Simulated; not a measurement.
Start from Ag in the fcc (Cu type) structure (space group Fm-3m, No. 225; a = 4.105 Å).

The other end (x = 1) is Cu in the fcc (Cu type) structure (space group Fm-3m, No. 225): 11.44 Å³/atom, gap zero.

Level of theory: plane-wave PAW DFT at the r2SCAN level (unnamed code 500 eV), without spin-orbit coupling.

Before the change:

```
Property           Result
---------------  --------
Volume per atom  17.30 Å³
Band gap             zero
```

Now apply this change: Cu replaces 75.0 % of the Ag, ordered in a cell of 4 atoms (starting symmetry Cmmm) and fully relaxed.

Starting cell:

```
CELL_PARAMETERS angstrom
      0.00000    -1.86163    -1.86163
     -3.72326     1.86163    -1.86163
      3.72326     1.86163    -1.86163
ATOMIC_POSITIONS crystal
  Cu 0.00000 0.00000 0.00000
  Ag 0.50000 0.00000 0.50000
  Cu 0.50000 0.50000 0.00000
  Cu 0.00000 0.50000 0.50000
```

Task: What happens to the volume per atom, mixing energy and band gap?

Result: The volume per atom decreases by 4.29 Å³, from 17.30 Å³ to 13.01 Å³; the mixing energy comes out as +0.12 eV/atom (to 0.01 eV only: unlike meshes or grids); the band gap is still zero.

Each cell is one ordered arrangement of few atoms, which overstates ordering effects compared with a random alloy. Whether these cells are dynamically stable was not tested. The final runs are not spin-polarised.
